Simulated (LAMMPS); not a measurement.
Size series of Ge (diamond structure), shape wire, axis or normal [110]: energies at 0 K of the shapes as cut and relaxed, without annealing. The wires are periodic along their axis and about 12, 20 and 30 Å across, in the order of the rows; the atoms are counted in a repeat of about 32 Å.

Level of theory: classical MD, pair style tersoff, file SiCGe.tersoff (SiCGe.tersoff-Si(D)-Ge), run in LAMMPS.

| atoms | energy above bulk |
|---|---|
| 136 | 0.649 eV/atom |
| 408 | 0.436 eV/atom |
| 992 | 0.268 eV/atom |
